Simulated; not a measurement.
**A computed series for Ti2O3: element substitutions**

The reference is Ti$_{2}$O$_{3}$ (space group P2_1/m, No. 11; a cell from a computed database, its experimental status unchecked).

```
Ti2O3
1.0
    4.99204     0.00000     0.00000
    0.00000     2.92822     0.00000
   -1.86432     0.00000     7.32806
Ti O
4 6
Direct
  0.16330   0.25000   0.65848
  0.83670   0.75000   0.34152
  0.23712   0.25000   0.01825
  0.76288   0.75000   0.98175
  0.05693   0.75000   0.82941
  0.94307   0.25000   0.17059
  0.21745   0.75000   0.50525
  0.78255   0.25000   0.49475
  0.51596   0.25000   0.84481
  0.48404   0.75000   0.15519
```

Each row replaces one element on all its sites; cell and atoms are relaxed.

Computed with PBEsol/PAW, no SOC.

```csv
change,band gap,shortest interatomic distance
base,zero,1.927 Å
Ti → Hf,___,___
Ti → Sn,1.36 eV,2.054 Å
O → C,zero,1.325 Å
```

Task: What belongs in the blanks?

Result: 
- Ti → Hf, band gap: 0.15 eV
- Ti → Hf, shortest interatomic distance: 2.073 Å

Spin-orbit coupling, missing from the scalar runs, can matter with Hf. Stability against distortions was not tested. As relaxed here, Hf2O3, Sn2O3 and Ti2C3 are hypothetical phases, not in the database extracts checked. No Hubbard U is applied, and correlation can decide whether such a compound is a metal. The final runs are not spin-polarised. Sn2O3 changed shape or symmetry markedly on relaxing and may have left the parent's structure type. A zero or small gap of Hf2O3 and Ti2O3 can be the functional's error rather than a property of the material.
